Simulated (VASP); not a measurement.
## KI: energy against strain

KI (rock salt, Fm-3m, 46.388 Å³/atom and stress up to 0.01 GPa in the relaxed cell, cube axes along x, y and z) under a strain ε along a cube axis (axis z), the other axes held. PBE in VASP (plane waves, PAW), 480 eV, 8×8×8 Γ-centred mesh, Gaussian smearing 0.05 eV; ions are relaxed, or left where forces stay under 0.02 eV/Å, within the symmetry of each cell. Against the start cell, which lies near the measured one, the relaxed cell differs by 5.0 % in volume; the values below rest on it.

Here s stands for strain and y for E less E0.

```csv
strain (%),E less E0 (meV/atom)
-1.50,0.91
-1.00,0.41
-0.50,0.11
0.00,0.00
0.50,0.06
1.00,0.29
1.50,0.67
3.00,?
```

The 7 complete rows are fitted with a parabola, y against s. Least squares gives y = -0.002 - 0.0721·s + 0.3519·s². Residuals (row less fit): 0.012, -0.012, -0.012, 0.002, 0.010, 0.012, -0.012; standard error 0.014 (degrees of freedom: 4). Twice the quadratic coefficient over the volume, 2 × 0.3519 meV × 10⁴ × 0.1602 / 46.388 Å³, is the elastic constant C11 = 24.3 ± 0.4 GPa (± standard error of the fit, which holds the terms cut off).

Q: Estimate the missing y (s = 3.00); what did the run itself give?

A: y = -0.002 - 0.0721 × 3.0 + 0.3519 × 3.0² = 2.949 meV/atom. The calculation gives 2.59 meV/atom, 0.359 meV/atom below the prediction (13.9 % of the calculated value). The row lies outside the fitted rows, so this is an extrapolation. From the scatter of the fitted rows alone, a prediction at this place has a standard error of 0.055 meV/atom, so the miss is 6.5 times that.

A polynomial of degree 3 through the 12 other runs of the series gives 2.58 there, so most of the miss is curvature that the fit leaves out. Spin-orbit coupling is left out, which can shift these values for the heavy elements here. Rows are the converged runs of the series near zero and its far end, less any whose ions stayed unrelaxed beside relaxed ones; series whose fitted rows scatter by over a few per cent of the range, as at a crossing or softening among them, aren't shown in this form. Most that stay on the fit to the last digits aren't either.
